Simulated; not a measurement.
## CdS under a change: uniaxial strain ε_zz = +1.00 %

The parent structure is CdS in the zinc blende structure (space group F-43m, No. 216; a = 5.927 Å). Axes: x, y, z lie along the cube axes.

The change: the cell is stretched by 1.00 % along z with no lateral relaxation; the atoms relax in the strained cell.

The values are results of DFT with PBE, PAW potentials and a 420 eV plane-wave cutoff, no spin-orbit coupling, not measurements. Settings: 10×10×10 k-points, 0.05 eV Fermi–Dirac smearing.

- Volume per atom = 26.28 Å³ (base 26.02 Å³)
- Space group = I-4m2 (No. 119) (base F-43m (No. 216))
- Shortest interatomic distance = 2.575 Å (base 2.566 Å)
- Energy relative to the base (free energy F) = +0.5 meV/atom
- Pressure (mean of the normal stresses, compression positive) = -5.2 kbar (base 0.0 kbar)
- Band gap = 1.01 eV (base 1.04 eV)
- Gap character = direct at Γ (base direct at Γ)
- Electron mass = 0.12 mₑ (at Γ) (base 0.12 mₑ (at Γ))
- Valence-band top at Γ (three highest levels, from the VBM) = 0.00, 0.00, -0.03 eV (base 0.00, 0.00, 0.00 eV)
- Stress (xx, yy, zz, yz, xz, xy; compression positive) = (-0.45, -0.45, -0.66, 0.00, 0.00, 0.00) GPa

Final structure:

```xyz
2
Lattice="0.0000 2.9633 2.9930 2.9633 0.0000 2.9930 2.9633 2.9633 0.0000" Properties=species:S:1:pos:R:3 pbc="T T T"
Cd     0.0000     0.0000     0.0000
S      1.4817     1.4817     1.4965
```

Effective masses come from finite differences of ±0.01 Å⁻¹. Whether these cells are dynamically stable was not tested. k-point labels follow each cell's own Brillouin zone.
